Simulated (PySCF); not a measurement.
A self-consistent single point of KCl (Fm-3m, 2 atoms in the cell) with PySCF.

Computed with PySCF with LDA, Gaussian basis gth-dzvp-molopt-sr, GTH pseudopotentials gth-pade, FFT density fitting with multigrid.

```
CELL_PARAMETERS angstrom
      0.00000     3.14187     3.14187
      3.14187     0.00000     3.14187
      3.14187     3.14187     0.00000
ATOMIC_POSITIONS crystal
  K  0.00000 0.00000 0.00000
  Cl 0.50000 0.50000 0.50000
```

Reference input (self-consistent single point, DFT PBESOL, Gaussian basis gth-dzvp-molopt-sr, GTH pseudopotentials gth-pbe, FFT density fitting with multigrid): cell.basis = gth-dzvp-molopt-sr; cell.pseudo = gth-pbe; cell.ke_cutoff = 60 Ha; make_kpts mesh = 5 5 5; mf.xc = pbesol; smearing.sigma = 0.000367493 Ha; smearing.method = fermi; cell.precision = 1e-07; solver class = KRKS; density fitting = multigrid_numint; mf.conv_tol = 1e-09 Ha; mf.max_cycle = 80. This run's input differs from it in these lines:

```diff
@@ -12,3 +12,3 @@
 cell.basis = 'gth-dzvp-molopt-sr'
-cell.pseudo = 'gth-pbe'
+cell.pseudo = 'gth-pade'
 cell.ke_cutoff = 60
@@ -21,3 +21,3 @@
 kmf = dft.KRKS(cell, kpts).multigrid_numint()
-kmf.xc = 'pbesol'
+kmf.xc = 'lda,pw'
 kmf.conv_tol = 1e-09
```

Output, abridged:

```
init E= -43.3225185009197
    sigma = 0.000367493  Optimized mu = 0.0494542835063  entropy = -0
nelec by numeric integration = 15.999999999999819
    Total E(T) = -43.3690677164808  Free energy = -43.3690677164808  E0 = -43.3690677164808
cycle= 1 E= -43.3690677164808  delta_E= -0.0465  |g|= 0.31  |ddm|= 15.2
    sigma = 0.000367493  Optimized mu = 0.0549162840812  entropy = -0
nelec by numeric integration = 15.999999999999822
    Total E(T) = -43.3696437232922  Free energy = -43.3696437232922  E0 = -43.3696437232922
cycle= 2 E= -43.3696437232922  delta_E= -0.000576  |g|= 0.0577  |ddm|=  0.8
   [... lines left out ...]
cycle= 7 E= -43.3696590666103  delta_E= -4.93e-09  |g|= 0.000275  |ddm|= 0.00441
    sigma = 0.000367493  Optimized mu = 0.0565457670349  entropy = -0
nelec by numeric integration = 15.999999999999828
    Total E(T) = -43.3696590670777  Free energy = -43.3696590670777  E0 = -43.3696590670777
cycle= 8 E= -43.3696590670777  delta_E= -4.67e-10  |g|= 7.07e-06  |ddm|= 0.000684
    sigma = 0.000367493  Optimized mu = 0.0565457948746  entropy = -0
nelec by numeric integration = 15.999999999999822
    Total E(T) = -43.3696590670776  Free energy = -43.3696590670776  E0 = -43.3696590670776
Extra cycle  E= -43.3696590670776  delta_E= 5.68e-14  |g|= 8.39e-06  |ddm|= 3.54e-05
converged SCF energy = -43.3696590670776
electrons per cell = 16.000000
highest filled level = 0.026429 Ha, lowest empty level = 0.202131 Ha
```

The run converged in 8 iterations. Against the reference run the gap on the mesh goes from 5.022 to 4.781 eV.

The starting cell comes from a database of computed structures (which also holds hypothetical and non-ambient phases and stackings), without a prior relaxation at this level. Values carry the incompleteness of an atom-centred basis.

Cost on one core of a shared machine: roughly 90 s.
